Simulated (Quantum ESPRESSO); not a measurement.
# Quantum ESPRESSO run on Cr2TeSe (P-6m2, 4 atoms in the cell): self-consistent single point

Method: PBEsol, PseudoDojo standard norm-conserving (PBESOL) pseudopotentials (plane waves; Quantum ESPRESSO 7.5).

The input file:

```fortran
&control
  calculation = 'scf'
  prefix = 'run'
  outdir = './tmp/'
  pseudo_dir = './'
  tprnfor = .true.
  tstress = .true.
/
&system
  ibrav = 4
  A = 3.961389784
  C = 6.337770000
  nat = 4
  ntyp = 3
  ecutwfc = 95
  occupations = 'smearing'
  smearing = 'fd'
  degauss = 0.0073499
  nspin = 2
  starting_magnetization(1) = 0.214
/
&electrons
  conv_thr = 1.0e-11
  mixing_beta = 0.3
/
ATOMIC_SPECIES
Cr    51.9961  Cr.upf
Te   127.6000  Te.upf
Se    78.9710  Se.upf
ATOMIC_POSITIONS angstrom
Cr    1.980694892    1.143554729    1.506804817
Cr    1.980694892    1.143554729    4.830965182
Te    0.000000000    0.000000000    3.168885000
Se    0.000000000    2.287109458    0.000000000
K_POINTS automatic
6 6 3  0 0 0
```

The program printed (abridged):

```
     G-vector sticks info
     --------------------
     sticks:   dense  smooth     PW     G-vecs:    dense   smooth      PW
     Sum        1483    1483    421                72729    72729   10839

     bravais-lattice index     =            4
     lattice parameter (alat)  =       7.4859  a.u.
     unit-cell volume          =     581.2445 (a.u.)^3
     number of atoms/cell      =            4
     number of atomic types    =            3
     number of electrons       =        60.00
     number of Kohn-Sham states=           36
     kinetic-energy cutoff     =      95.0000  Ry
     charge density cutoff     =     380.0000  Ry
     scf convergence threshold =      1.0E-11
     mixing beta               =       0.3000
     number of iterations used =            8  plain     mixing
     Exchange-correlation= PBESOL
                           (   1   4  10   8   0   0   0)

     crystal axes: (cart. coord. in units of alat)
               a(1) = (   1.000000   0.000000   0.000000 )
               a(2) = (  -0.500000   0.866025   0.000000 )
               a(3) = (   0.000000   0.000000   1.599885 )

     reciprocal axes: (cart. coord. in units 2 pi/alat)
               b(1) = (  1.000000  0.577350 -0.000000 )
               b(2) = (  0.000000  1.154701  0.000000 )
               b(3) = (  0.000000 -0.000000  0.625045 )

     ./Cr.upf
     Pseudo is Norm-conserving + core correction, Zval = 14.0
     Using radial grid of 1638 points,  6 beta functions with:

     ./Te.upf
     Pseudo is Norm-conserving + core correction, Zval = 16.0
     Using radial grid of 1294 points,  9 beta functions with:

     ./Se.upf
     Pseudo is Norm-conserving + core correction, Zval = 16.0
     Using radial grid of 1198 points,  6 beta functions with:

     atomic species   valence    mass     pseudopotential
     Cr               14.00    51.99610     Cr( 1.00)
     Te               16.00   127.60000     Te( 1.00)
     Se               16.00    78.97100     Se( 1.00)

     Starting magnetic structure
     atomic species   magnetization
     Cr              0.214
     Te              0.000
     Se              0.000

     12 Sym. Ops. (no inversion) found

   Cartesian axes

     site n.     atom                  positions (alat units)
         1        Cr     tau(   1) = (   0.5000000   0.2886751   0.3803728  )
         2        Cr     tau(   2) = (   0.5000000   0.2886751   1.2195127  )
         3        Te     tau(   3) = (   0.0000000   0.0000000   0.7999427  )
         4        Se     tau(   4) = (   0.0000000   0.5773503   0.0000000  )

     number of k points=    14  Fermi-Dirac smearing, width (Ry)=  0.0073
                       cart. coord. in units 2pi/alat
        k(    1) = (   0.0000000   0.0000000   0.0000000), wk =   0.0092593
        k(    2) = (   0.0000000   0.0000000   0.2083482), wk =   0.0185185
        k(    3) = (   0.0000000   0.1924501   0.0000000), wk =   0.0555556
   [... 11 lines left out ...]

     Dense  grid:    72729 G-vectors     FFT dimensions: (  48,  48,  75)

     Initial potential from superposition of free atoms

     starting charge      59.9971, renormalised to      60.0000

     Self-consistent Calculation

     iteration #  1     ecut=    95.00 Ry     beta= 0.30
     Davidson diagonalization with overlap
     ethr =  1.00E-02,  avg # of iterations =  2.5

     Threshold (ethr) on eigenvalues was too large:
     Diagonalizing with lowered threshold

     Davidson diagonalization with overlap
     ethr =  7.71E-04,  avg # of iterations =  2.6

     total energy              =    -806.90807796 Ry
     estimated scf accuracy    <       0.52894248 Ry

     total magnetization       =     6.59 Bohr mag/cell
     absolute magnetization    =     6.66 Bohr mag/cell

     iteration #  2     ecut=    95.00 Ry     beta= 0.30
     Davidson diagonalization with overlap
     ethr =  8.82E-04,  avg # of iterations =  3.2

     total energy              =    -807.03420310 Ry
     estimated scf accuracy    <       0.11214185 Ry

     total magnetization       =     7.32 Bohr mag/cell
     absolute magnetization    =     7.62 Bohr mag/cell

     iteration #  3     ecut=    95.00 Ry     beta= 0.30
     Davidson diagonalization with overlap
     ethr =  1.87E-04,  avg # of iterations =  2.2

     total energy              =    -807.06363487 Ry
     estimated scf accuracy    <       0.01899012 Ry

     total magnetization       =     7.40 Bohr mag/cell
     absolute magnetization    =     7.65 Bohr mag/cell

   [... 11 blocks of this kind left out ...]

     iteration # 15     ecut=    95.00 Ry     beta= 0.30
     Davidson diagonalization with overlap
     ethr =  1.07E-13,  avg # of iterations =  3.2

     total energy              =    -807.07561815 Ry
     estimated scf accuracy    <          1.1E-11 Ry

     total magnetization       =     7.86 Bohr mag/cell
     absolute magnetization    =     8.35 Bohr mag/cell

     iteration # 16     ecut=    95.00 Ry     beta= 0.30
     Davidson diagonalization with overlap
     ethr =  1.00E-13,  avg # of iterations =  2.6

     Magnetic moment per site  (integrated on atomic sphere of radius R)
     atom   1 (R=0.285)  charge= 12.4450  magn=  3.6256
     atom   2 (R=0.285)  charge= 12.4450  magn=  3.6256
     atom   3 (R=0.294)  charge= 13.4996  magn= -0.1167
     atom   4 (R=0.285)  charge= 14.3419  magn= -0.0791

     End of self-consistent calculation

 ------ SPIN UP ------------

          k = 0.0000 0.0000 0.0000 (  9055 PWs)   bands (ev):

   -60.7936 -60.7888 -36.4359 -36.4359 -36.4287 -36.4287 -36.4212 -32.3893
   -32.3460 -32.3460 -32.3403 -32.3403 -32.3278 -25.3721 -25.3721 -25.3693
   -25.3693 -25.3578  -2.3149  -0.4030   5.2889   7.8690   7.8690   9.0848
     9.7906   9.7906  10.0024  10.0024  10.6126  10.6126  10.6805  10.6805
    10.7894  11.5169  13.1913  13.5355

          k = 0.0000 0.0000 0.2083 (  9139 PWs)   bands (ev):

   -60.7930 -60.7895 -36.4359 -36.4359 -36.4287 -36.4287 -36.4212 -32.3786
   -32.3451 -32.3451 -32.3412 -32.3412 -32.3385 -25.3721 -25.3721 -25.3693
   -25.3693 -25.3578  -2.1783  -0.6995   6.2788   8.1203   8.1203   8.3802
     9.1304   9.1304   9.9365   9.9365   9.9535  10.2970  10.2970  10.9393
    11.8633  11.8633  13.1603  13.1603

   [... 12 blocks of this kind left out ...]

 ------ SPIN DOWN ----------

          k = 0.0000 0.0000 0.0000 (  9055 PWs)   bands (ev):

   -57.0144 -57.0090 -36.4531 -36.4531 -36.4462 -36.4462 -36.4419 -28.5861
   -28.5148 -28.5058 -28.5058 -28.4988 -28.4988 -25.4001 -25.4001 -25.3918
   -25.3918 -25.3880  -2.2454  -0.4178   5.8558   8.8165   8.8165  10.7463
    10.7463  10.8193  12.0239  12.8873  12.8873  13.0530  13.0530  14.1158
    14.2224  14.2224  15.2505  15.4863

          k = 0.0000 0.0000 0.2083 (  9139 PWs)   bands (ev):

   -57.0136 -57.0098 -36.4531 -36.4531 -36.4462 -36.4462 -36.4419 -28.5732
   -28.5278 -28.5047 -28.5047 -28.5000 -28.5000 -25.4001 -25.4001 -25.3918
   -25.3918 -25.3880  -2.1267  -0.6645   6.8091   9.0102   9.0256   9.0256
    10.1908  10.1908  12.5998  13.1214  13.1214  13.6287  13.6287  13.7609
    14.1231  14.1231  15.3590  15.3590

   [... 12 blocks of this kind left out ...]

     the Fermi energy is    11.8772 ev

!    total energy              =    -807.07561815 Ry
     estimated scf accuracy    <          3.0E-12 Ry
     smearing contrib. (-TS)   =      -0.00417844 Ry
     internal energy E=F+TS    =    -807.07143971 Ry

     The total energy is F=E-TS. E is the sum of the following terms:
     one-electron contribution =    -388.85167190 Ry
     hartree contribution      =     215.04730197 Ry
     xc contribution           =    -149.29006821 Ry
     ewald contribution        =    -483.97700157 Ry

     total magnetization       =     7.86 Bohr mag/cell
     absolute magnetization    =     8.35 Bohr mag/cell

     convergence has been achieved in  16 iterations

     Forces acting on atoms (cartesian axes, Ry/au):

     atom    1 type  1   force =     0.00000000    0.00000000   -0.00024665
     atom    2 type  1   force =     0.00000000    0.00000000    0.00024665
     atom    3 type  2   force =     0.00000000   -0.00000000    0.00000000
     atom    4 type  3   force =     0.00000000   -0.00000000    0.00000000

     Total force =     0.000349     Total SCF correction =     0.000002

          total   stress  (Ry/bohr**3)                   (kbar)     P=      -42.46
  -0.00027506  -0.00000000   0.00000000          -40.46       -0.00        0.00
  -0.00000000  -0.00027506   0.00000000           -0.00      -40.46        0.00
   0.00000000  -0.00000000  -0.00031582            0.00       -0.00      -46.46

   JOB DONE.
```

The run converged in 16 iterations.

The starting cell comes from a database of computed structures (which also holds hypothetical and non-ambient phases and stackings), without a prior relaxation at this level. The magnetic order is the one reached from the typed start; others were not searched systematically. With a pressure of about -4 GPa the cell is away from its equilibrium volume at this level.

Cost on one core of a shared machine: roughly 4 min.
